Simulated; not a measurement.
**Response to strain in AgBr**

Start from AgBr in the rock salt structure (space group Fm-3m, No. 225; a = 5.785 Å). Axes: x, y, z lie along the cube axes.

Strains are applied to the cell and any free atomic positions relax; under biaxial strain the out-of-plane vector relaxes too; under stress the whole cell relaxes.

Method: r2SCAN (plane waves to 500 eV, PAW, without spin-orbit coupling).

Notes on the quantities. pressure: mean of the normal stresses, compression positive; energy relative to the base: free energy F.

```csv
case,pressure,energy relative to the base,space group
base,0.0 kbar,0 meV/atom,Fm-3m (No. 225)
"biaxial strain −0.52 %, plane normal [001], relaxed out of plane",2.4 kbar,+0.3 meV/atom,I4/mmm (No. 139)
"biaxial strain −0.22 %, plane normal [001], relaxed out of plane",1.0 kbar,+0.1 meV/atom,I4/mmm (No. 139)
"biaxial strain +2.36 %, plane normal [001], relaxed out of plane",-8.1 kbar,+4.7 meV/atom,I4/mmm (No. 139)
isotropic strain −3.71 %,69.3 kbar,+50 meV/atom,Fm-3m (No. 225)
isotropic strain −0.93 %,13.7 kbar,+2.8 meV/atom,Fm-3m (No. 225)
uniaxial strain ε_xx = +1.38 %,-5.9 kbar,+0.9 meV/atom,I4/mmm (No. 139)
uniaxial strain ε_yy = +0.97 %,-4.2 kbar,+0.5 meV/atom,I4/mmm (No. 139)
uniaxial strain ε_yy = +1.28 %,?,?,I4/mmm (No. 139)
"uniaxial stress, 1 GPa compression along z",–,+1.5 meV/atom,I4/mmm (No. 139)
```

Problem. Complete the table.

Solution. 
- uniaxial strain ε_yy = +1.28 %, pressure: -5.5 kbar
- uniaxial strain ε_yy = +1.28 %, energy relative to the base: +0.8 meV/atom

Stability under load was not tested beyond the relaxation.

The program is an electronic-structure code.
